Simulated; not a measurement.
```yaml
crystal:
  lattice:
    - [0.02633, -4.43754, -4.12946]
    - [-0.05714, 4.40667, -4.09620]
    - [5.09717, -0.03281, 4.13198]
  atoms:
    - { symbol: Co, position: [0.57961, 0.41189, 0.26241], spin: 1.7 }
    - { symbol: Co, position: [0.19791, 0.54751, 0.00952], spin: 1.7 }
    - { symbol: Co, position: [0.71723, 0.05448, 0.00991], spin: 1.7 }
    - { symbol: Ru, position: [0.33694, 0.17048, 0.76010] }
    - { symbol: Co, position: [0.46673, 0.79192, 0.49813], spin: 1.7 }
    - { symbol: Co, position: [0.95437, 0.29148, 0.50551], spin: 1.7 }
    - { symbol: Co, position: [0.09168, 0.92693, 0.24780], spin: 1.7 }
    - { symbol: Co, position: [0.83552, 0.67247, 0.75494], spin: 1.7 }
    - { symbol: Co, position: [0.54527, 0.20664, 0.49820], spin: 1.7 }
    - { symbol: Co, position: [0.16529, 0.32102, 0.23508], spin: 1.7 }
    - { symbol: Ru, position: [0.66612, 0.82883, 0.24146] }
    - { symbol: Co, position: [0.28518, 0.95955, 0.00285], spin: 1.7 }
    - { symbol: Ru, position: [0.41144, 0.58298, 0.74432] }
    - { symbol: Co, position: [0.91145, 0.08359, 0.75615], spin: 1.7 }
    - { symbol: Ru, position: [0.03777, 0.70062, 0.48688] }
    - { symbol: Co, position: [0.79748, 0.44962, 0.98674], spin: 1.7 }
```

Level of theory: r2SCAN (plane waves to 500 eV, PAW). Spin–orbit coupling is left out. Its k-point mesh 6×6×6, Fermi–Dirac width 0.05 eV.

Give the composition and order of this alloy cell, and its volume and bond lengths.

A 16-atom cell of (Ru,Co) started in the hexagonal close-packed structure, site fractions Ru 0.250, Co 0.750, short-range order -0.06 among the nearest mixed sites of the first mixed sublattice (0 is random, a negative value favours unlike neighbours), space group P1 at the end.
| Property | Result |
|---|---|
| volume per atom | 11.55 Å³ |
| Co–Co bonds (within 1.22 times the sum of covalent radii) | 2.514 Å on average, from 2.381 to 2.721 (53) |
| Co–Ru bonds (within 1.22 times the sum of covalent radii) | 2.572 Å on average, from 2.511 to 2.634 (38) |
| Ru–Ru bonds (nearest neighbours) | 2.527 Å at the shortest |
